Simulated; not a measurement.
## BN, response to strain

Start from BN in the zinc blende structure (space group F-43m, No. 216).

```
CELL_PARAMETERS angstrom
      0.00000     1.81236     1.81236
      1.81236     0.00000     1.81236
      1.81236     1.81236     0.00000
ATOMIC_POSITIONS crystal
  N  0.75000 0.75000 0.75000
  B  0.00000 0.00000 0.00000
```

Cartesian axes are those of the cell as printed.

Strains are applied to the cell and any free atomic positions relax; under biaxial strain the out-of-plane vector relaxes too.

Method: PBE (PAW, no spin-orbit coupling).

Candidates:
(a) biaxial strain +2.34 %, plane normal [111], relaxed out of plane
(b) biaxial strain +1.56 %, plane normal [001], relaxed out of plane
(c) isotropic strain +2.22 %

Base values:

- Band gap: 4.46 eV

Q: Order them by band gap, lowest first.

A: (b) biaxial strain +1.56 %, plane normal [001], relaxed out of plane (4.05 eV), (a) biaxial strain +2.34 %, plane normal [111], relaxed out of plane (4.34 eV), (c) isotropic strain +2.22 % (4.39 eV)

Semilocal Kohn–Sham gaps tend to fall short of experiment. No phonon test of stability was made.
